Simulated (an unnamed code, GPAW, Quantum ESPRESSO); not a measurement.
# Cu₃Sn (Pmmn, 8 atoms in the cell) computed with different codes at matched settings

Self-consistent single point.

```yaml
crystal:
  lattice:
    - [4.32369, 0.00000, 0.00000]
    - [0.00000, 5.43252, 0.00000]
    - [0.00000, 0.00000, 4.76457]
  atoms:
    - { symbol: Cu, position: [0.50000, 0.00000, 0.30100] }
    - { symbol: Cu, position: [0.00000, 0.50000, 0.69900] }
    - { symbol: Cu, position: [0.00000, 0.75052, 0.15581] }
    - { symbol: Cu, position: [0.00000, 0.24948, 0.15581] }
    - { symbol: Cu, position: [0.50000, 0.74948, 0.84419] }
    - { symbol: Cu, position: [0.50000, 0.25052, 0.84419] }
    - { symbol: Sn, position: [0.50000, 0.50000, 0.34118] }
    - { symbol: Sn, position: [0.00000, 0.00000, 0.65882] }
```

Shared settings, as the unnamed code writes them: kpoints.mp_grid.grid = 3 2 2; scf.occupations.method = fermi_dirac; scf.occupations.width = 0.1 eV. Potentials and cutoffs stand in the table.

| code | model | pressure (GPa) | largest force (eV/Å) | cutoff |
|---|---|---|---|---|
| Quantum ESPRESSO | PBEsol, PSlibrary PAW (PBE) pseudopotentials | -2.22 | 0.103 | 55 Ry |
| GPAW | PBEsol, GPAW PAW datasets PBEsol (made by gpaw-setup) | -1.12 | 0.086 | 800 eV |
| unnamed code | PBEsol, PAW files made with PBE | -1.48 | 0.100 | default |

Size of the force on each atom (eV/Å): Sizes of forces hide their directions.

```csv
code,Cu1,Cu2,Cu3,Cu4,Cu5,Cu6,Sn7,Sn8
Quantum ESPRESSO,0.055,0.055,0.103,0.103,0.103,0.103,0.080,0.080
GPAW,0.008,0.008,0.086,0.086,0.086,0.086,0.082,0.082
unnamed code,0.050,0.050,0.100,0.100,0.100,0.100,0.080,0.080
```

On the unnamed code's run: spin polarisation is off.

The spread over the programs that give each value: pressure within 1.10 GPa; largest force within 0.017 eV/Å.

The unnamed code's pressure is given at a fixed set of plane waves, as the other plane-wave codes print theirs; with its correction for the finite basis it is -1.40 GPa.

On the base mesh (4 3 4) the same programs gave: the unnamed code pressure -1.86 GPa; Quantum ESPRESSO pressure -2.60 GPa; GPAW pressure -1.49 GPa.

The values differ from the base mesh's, so the mesh still matters here: the table compares the programs at equal settings.

The starting cell comes from a database of computed structures (which also holds hypothetical and non-ambient phases and stackings), without a prior relaxation at this level.

Keys are those of the unnamed code.
